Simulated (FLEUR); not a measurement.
Worked example: self-consistent single point of CrCuO2 (R-3m, 4 atoms in the cell) in FLEUR.

Method of the run: PBE, all-electron FLAPW (FLEUR), scalar-relativistic valence.

The change in words: lattice scaled by 0.98. Reference geometry:
```
CrCuO2
1.0
    1.50363     0.86812     5.66971
   -1.50363     0.86812     5.66971
    0.00000    -1.73624     5.66971
Cu Cr O
1 1 2
Direct
  0.00000   0.00000   0.00000
  0.50000   0.50000   0.50000
  0.10660   0.10660   0.10660
  0.89340   0.89340   0.89340
```
Moments meant for the start (each program seeds them in its own way; μB, in the order of the atoms Cu Cr O O): 0.0 3.0 0.0 0.0.

Reference input (self-consistent single point, DFT, PBE, all-electron FLAPW (FLEUR), scalar-relativistic valence): Kmax = 4.7 1/bohr; GmaxXC = 18.8 1/bohr; xcFunctional = pbe; jspins = 2; l_soc = F; mode = gauss; fermiSmearingEnergy = 0.00734986 Htr; mesh (inpgen div1-3) = 7 7 7; inpgen gamma flag = false; Gmax = 18.8 1/bohr; numbands = 0; maxIterBroyd = 25. This run's input differs from it in these lines:

```diff
@@ -3,6 +3,6 @@
 &input film=f /
-0.2535807178 0.1464048957 0.9561707097
--0.2535807178 0.1464048957 0.9561707097
-0.0000000000 -0.2928097913 0.9561707097
-11.2053124388
+0.2535806974 0.1464049311 0.9561707097
+-0.2535806974 0.1464049311 0.9561707097
+0.0000000000 -0.2928097207 0.9561707314
+10.9812063445
 1.0 1.0 1.0
@@ -45,5 +45,5 @@
          <bravaisMatrix>
-            <row-1>    2.8414511714041728     1.6405125988884268    10.7141915470176325</row-1>
-            <row-2>   -2.8414511714041728     1.6405125988884268    10.7141915470176325</row-2>
-            <row-3>    0.0000000000000000    -3.2810251966563220    10.7141915470176325</row-3>
+            <row-1>    2.7846219631316149     1.6077027582614054    10.4999078637827079</row-1>
+            <row-2>   -2.7846219631316149     1.6077027582614054    10.4999078637827079</row-2>
+            <row-3>    0.0000000000000000    -3.2154039626821129    10.4999081020748850</row-3>
          </bravaisMatrix>
```

Output (repeated stretches shortened):

```
 Iteration:     1   Distance:      44.09553804 me/bohr^3
 Iteration:     2   Distance:      35.19240923 me/bohr^3
 Iteration:     3   Distance:      18.79513860 me/bohr^3
 Iteration:     4   Distance:      14.56798261 me/bohr^3
 Iteration:     5   Distance:      14.61017916 me/bohr^3
   [... 14 lines left out ...]
 Iteration:    20   Distance:       0.00008834 me/bohr^3
 Iteration:    21   Distance:       0.00008317 me/bohr^3
 Iteration:    22   Distance:       0.00001290 me/bohr^3
 Iteration:    23   Distance:       0.00000836 me/bohr^3
 Reset of history
 Run finished successfully
 Stop message:
   Structural relaxation: new displacements generated

[file out, last iteration]
             iter=     24
[...]
          total density-effective poten   -4.5257378465E+03
          total charge density-energy d   -1.3362774446E+02
 Updated energy parameters for spin:           1
 Updated energy parameters for spin:           2
[...]
 fermi energy and band-weighting factors:

[...]
FERMIE:
          first approx. to ef    (T=0)  :   0.350165 htr   (energy of the highest occ. eigenvalue)
          number of occ. states  (T=0)  :       1628
          first approx. to seigv (T=0)  :  -8.012960 htr
          sum of weights of occ. states :  37.000000
          sum of semicore charge        :   0.000000 e
          fermi energy=   0.36967 har   work function= -10.05923 ev
   [... lines left out ...]
          total moment                 =     2.99999
 Direct bandgap for spin            1 :    5.1245259749731598E-002  Htr
 Direct bandgap for spin            2 :    6.6955078944852531E-002  Htr
   [... lines left out ...]
          total charge  =   36.999995
               n    l     j    energy       weight
          atom type    1  (spin 1)
          0.00737985  electrons lost from core.

          total charge for spin  1=   35.999994
          interst. charge =       3.714512
          mt charge=             13.781111   12.972236    2.766067
          total charge for spin  2=   33.000001
          interst. charge =       3.571329
          mt charge=
```

The run converged in 23 iterations. FLEUR gives forces in its relaxation mode, with a further iteration, so its stop message speaks of a relaxation. Against the reference run the total energy rises by 28.8 meV/atom, the largest force goes from 0.990 to 1.043 eV/Å, the gap on the mesh goes from 1.122 to 1.078 eV and the size of the net moment stays at 0.75 μB/atom.

The starting cell was generated: these elements placed on a structure prototype, without a prior relaxation; it need not be a known phase or ordering of this composition. Its lattice was rescaled by a random factor within 2.5 % of one. For this run, on top of that: lattice scaled by 0.98. With one magnetic atom in the cell only a parallel order is possible. Values depend on the basis (sphere radii, cutoffs, local orbitals), which need not be converged. Forces in this geometry exceed 1 eV/Å.

Cost on one core of a shared machine: roughly 8 min.
